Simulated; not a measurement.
System: interstitial H in polar orthorhombic HfO2 (charge state -1). The step: a direct jump of one H atom; the atom moves 2.12 Å along (0.30, 0.25, -0.12) of the unit cell; the moving atom starts with neighbours O at 0.99, O at 1.85 Å and ends with O at 0.99, O at 1.83, O at 1.98 Å. A PBE band (plane-wave PAW, the Γ point alone, 96 host sites, 63 SCF runs with any check of the saddle's order, static, no finite-size correction) gives a forward barrier of 0.84 eV. The saddle point's order was not checked. The host's phase is taken as given; its stability against other phases was not computed. The charge state is imposed; whether it is stable for some Fermi level was not computed. Despite the charge of -1, the H here is no hydride ion: it stays bonded to O as a hydroxyl proton, and at the saddle point the two extra electrons fill a level in the gap, about 1.1 eV below the lowest empty one. Sites that were not tried may lie lower.

Single points at the band's start and saddle point can refine it. Rough cost of one point, in units of the band's mean SCF on the same machine:

```tsv
Level	Cost of one point
PBE, a 2×2×2 k-point mesh shifted by half a step	about 10
r2SCAN at 500 eV, the Γ point alone	about 3
```

**Question.** Which of these move the barrier by more than 0.1 eV, and how far does each move it?

**Answer.** Not one does. PBE, a 2×2×2 k-point mesh shifted by half a step: 0.00 eV; r2SCAN at 500 eV, the Γ point alone: +0.03 eV. Each functional is compared with PBE at the same k-points.

The program is a quantum-chemistry and plane-wave code.
